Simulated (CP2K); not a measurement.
CP2K run on a (001) slab of Y (cut from a double-hcp parent of space group no. 194, not yttrium's usual hcp; 4 atoms in the cell): self-consistent single point.

Method of the run: CP2K 2026.2 with PBE, GPW, DZVP-MOLOPT-PBE-GTH basis, GTH-PBE potentials (POTENTIAL_UZH).

The change in words: lattice scaled in the plane by 0.98. Reference geometry:
```xyz
4
Lattice="3.6375 0.0000 0.0000 -1.8188 3.1502 0.0000 0.0000 0.0000 24.7385" Properties=species:S:1:pos:R:3 pbc="T T T"
Y      0.0000     0.0000    16.7385
Y      0.0000     0.0000    10.9128
Y      0.0000     2.1001     8.0000
Y      1.8188     1.0501    13.8257
```

Reference input (self-consistent single point, DFT PBE, GPW, DZVP-MOLOPT-PBE-GTH basis, GTH-PBE potentials (POTENTIAL_UZH)): CUTOFF = 500 Ry; REL_CUTOFF = 50 Ry; SMEAR/METHOD = GAUSSIAN; SIGMA = 0.2 eV; KPOINTS/SCHEME = MONKHORST-PACK 10 10 1; GAMMA_CENTERED = T; XC_FUNCTIONAL = PBE; Y/BASIS_SET = DZVP-MOLOPT-PBE-GTH-q11; Y/POTENTIAL = GTH-PBE-q11; METHOD = GPW; EPS_DEFAULT = 1e-10; NGRIDS = 5. This run's input differs from it in these lines:

```diff
@@ -64,4 +64,4 @@
     &CELL
-      ABC 3.63751700 3.63751714 24.73850000
-      ALPHA_BETA_GAMMA 90.00000000 90.00000000 120.00000783
+      ABC 3.56476700 3.56476657 24.73850000
+      ALPHA_BETA_GAMMA 90.00000000 90.00000000 120.00001323
       PERIODIC XYZ
```

Log, with long lists cut:

```
 SCF WAVEFUNCTION OPTIMIZATION

  Step     Update method      Time    Convergence         Total energy    Change
     1 NoMix/Diag. 0.20E+00      -     1.27973275      -153.5442967437 -1.54E+02
     2 Broy./Diag. 0.20E+00      -     0.04816190      -153.0133930649  5.31E-01
     3 Broy./Diag. 0.20E+00      -     0.04718547      -152.8854691904  1.28E-01
     4 Broy./Diag. 0.20E+00      -     0.03710707      -152.8022288648  8.32E-02
     5 Broy./Diag. 0.20E+00      -     0.02177570      -152.7025944549  9.96E-02
     6 Broy./Diag. 0.20E+00      -     0.01877841      -152.6595493206  4.30E-02
   [... 25 lines left out ...]
    32 Broy./Diag. 0.20E+00      -     0.00000114      -152.6732815483  2.08E-06
    33 Broy./Diag. 0.20E+00      -     0.00000019      -152.6732826548 -1.11E-06
    34 Broy./Diag. 0.20E+00      -     0.00000018      -152.6732814846  1.17E-06
    35 Broy./Diag. 0.20E+00      -     0.00000008      -152.6732812074  2.77E-07
  *** SCF run converged in    35 steps ***

  Overlap energy of the core charge distribution:               0.00000000000000
  Self energy of the core charge distribution:               -287.31121319229942
  Core Hamiltonian energy:                                     63.76740846167226
  Hartree energy:                                              91.02680953569281
  Exchange-correlation energy:                                -20.15000537273619
  Smearing free energy correction:                             -0.00628063825931
  Fermi energy:                                                 0.07734830842381

  Total energy:                                              -152.67328120740152
  Total energy (extrapolated to sigma->0):                   -152.67014088827187

                     Mulliken Population Analysis

   [... lines left out ...]

 STRESS| Analytical stress tensor [bar]
 STRESS|                        x                   y                   z
 STRESS|      x        1.02434309694E+03   1.13851022544E-02  -9.85026398838E-03
 STRESS|      y        1.13851022544E-02   1.02446452526E+03  -1.87967905820E-02
 STRESS|      z       -9.85026398838E-03  -1.87967905820E-02  -3.27808065642E+03
 STRESS| 1/3 Trace                                            -4.09757678072E+02
```

The run converged in 35 iterations. Against the reference run the free energy goes down by 6.5 meV/atom and the largest force goes from 0.246 to 0.224 eV/Å.

The starting cell was generated: these elements placed on a structure prototype, without a prior relaxation; it need not be a known phase or ordering of this composition. The slab is cut from that crystal, and its faces are unrelaxed. Its lattice was rescaled in the plane by a random factor within 2.5 % of one. For this run, on top of that: lattice scaled in the plane by 0.98. The two faces of this cut differ, and no dipole correction was used. Values carry the incompleteness of an atom-centred basis.

Cost on one core of a shared machine: roughly 2 min.
